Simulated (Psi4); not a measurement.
Psi4 1.11, HF/cc-pvdz, scf_type pk: ClC1=C[SiH2]C[Si@H]1Cl, 13 atoms. The geometry is a generated start, not checked to be a minimum at this level.

```
Quantity                                          Value
-----------------------  ------------------------------
task                                             energy
method                                              scf
basis                                           cc-pvdz
scf_type                                             pk
guess                    auto, which took SAD (default)
diis_max_vecs                              10 (default)
scf_initial_accelerator                 adiis (default)
e_convergence                           1e-06 (default)
d_convergence                           1e-06 (default)
basis functions                                     144
```

On 4 threads. Build: conda-forge: OpenMP (LLVM), MKL, Libint2. Single runs; times are not shown.

Values of memory tried: 8 GB, 4 GB, 2 GB, 1 GB, 0.5 GB, 0.3 GB.

Question: Which of these memory settings still run, and by which path?

Answer: It runs down to 0.3 GB, the lowest tried, with the same result. At 8 GB: SCF: PK in core. From 1 GB down: SCF: PK on disk.

```
memory             path  peak memory
------  ---------------  -----------
8 GB    SCF: PK in core      1.3 GiB
4 GB    SCF: PK in core      1.3 GiB
2 GB    SCF: PK in core      1.3 GiB
1 GB    SCF: PK on disk      1.1 GiB
0.5 GB  SCF: PK on disk     0.77 GiB
0.3 GB  SCF: PK on disk     0.67 GiB
```

Peak memory is the kernel's count for the largest process, libraries included and scratch files not. The peak passes the setting at 1 GB, 0.5 GB, 0.3 GB: it is no hard cap.
